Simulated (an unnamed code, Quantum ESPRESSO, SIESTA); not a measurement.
## One structure in several programs: NiSb (P1, 4 atoms in the cell)

Self-consistent single point.

```yaml
crystal:
  lattice:
    - [3.92967, 0.00000, 0.00000]
    - [-1.96484, 3.40319, 0.00000]
    - [0.00000, 0.00000, 5.11619]
  atoms:
    - { symbol: Ni, position: [0.99389, 0.99685, 0.00155] }
    - { symbol: Ni, position: [0.99827, 0.00155, 0.50396] }
    - { symbol: Sb, position: [0.34159, 0.66761, 0.24963] }
    - { symbol: Sb, position: [0.66625, 0.33399, 0.74485] }
```

Shared settings, as the unnamed code writes them: kpoints.mp_grid.grid = 5 5 4; magnetization.spin_orbit = true; scf.occupations.method = gaussian; scf.occupations.width = 0.02 Ry. Potentials and cutoffs stand in the table.

```csv
code,model,pressure (GPa),largest force (eV/Å),cutoff
SIESTA,"GGA PBE with spin-orbit coupling, numerical atomic orbitals DZP, PseudoDojo PBE fully relativistic norm-conserving potentials (rewritten from UPF to PSML)",–,0.380,grid 350 Ry
unnamed code,"PBE with spin-orbit coupling, default PAW files",4.27,0.340,30.9 Ry
Quantum ESPRESSO,"PBE, spin-orbit coupling, PSlibrary fully relativistic ultrasoft (PBE) pseudopotentials",4.08,0.349,50 Ry
```

Size of the force on each atom (eV/Å): Sizes of forces hide their directions.

| code | Ni1 | Ni2 | Sb3 | Sb4 |
|---|---|---|---|---|
| SIESTA | 0.237 | 0.266 | 0.380 | 0.270 |
| unnamed code | 0.225 | 0.258 | 0.340 | 0.241 |
| Quantum ESPRESSO | 0.231 | 0.265 | 0.349 | 0.244 |

A dash marks a value that a program does not give, or that is left out as unsure.

The spread over the programs that give each value: pressure within 0.19 GPa; largest force within 0.040 eV/Å.

SIESTA uses small atom-centred bases, whose incompleteness enters pressures, forces and empty levels differently from a plane-wave cutoff. The unnamed code's pressure is given at a fixed set of plane waves, as the other plane-wave codes print theirs; with its correction for the finite basis it is 4.34 GPa.

The starting cell comes from a database of computed structures (which also holds hypothetical and non-ambient phases and stackings), without a prior relaxation at this level. Its atoms were displaced at random from the sites of space group no. 194.

Keys are those of the unnamed code.
